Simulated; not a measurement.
For L1₀ (CuAu-type) FePt, PBE-D4 (PAW) gives:

| Property | Value |
|---|---|
| equilibrium lattice constant a | 2.705 Å |
| lattice parameter c | 3.732 Å |
| formation enthalpy | -0.202 eV/atom |
| magnetic moment on the Fe site | 2.93 μB |

Problem. What does B3LYP (VWN-RPA form) (PAW) give for the same quantities?

Solution. 
- lattice constant a: 2.791 Å (rises by 3.2 %)
- lattice parameter c: 3.782 Å (goes up by 1.3 %)
- formation enthalpy: -0.489 eV/atom (moves by -0.287 eV/atom)
- magnetic moment on the Fe site: 3.43 μB (goes up by 0.50 μB)

For comparison: lattice constant a 2.727 Å (measured, room temperature, no zero-point or thermal correction, P4/mmm two-atom cell, a_fct/√2; as tabulated in Sawada et al. (2023), arXiv:2212.12065); lattice parameter c 3.726 Å (measured, room temperature, not corrected to a static lattice, 0.1 GPa; as tabulated in Sawada et al. (2023), arXiv:2212.12065); formation enthalpy -0.238 ± 0.02 eV/atom (measured, 298 K, copied from a table, unchecked, no zero-point or thermal correction; as tabulated in Wang et al. (2021), doi:10.1038/s41598-021-94550-5).

Changes are worked out from the printed values.

Unless a cell is named, each level is at its own relaxed cell (PBE-D4 13.65, B3LYP (VWN-RPA form) 14.72 Å³/atom).

Levels without +SOC leave out spin–orbit coupling, which shifts energies and cells of such heavy elements.

Spin-polarised runs: PBE-D4 (parallel moments), B3LYP (VWN-RPA form) (parallel moments).

The program's density-functional and Hartree–Fock values are scalar-relativistic unless marked +SOC, with PAW data made under PBE.
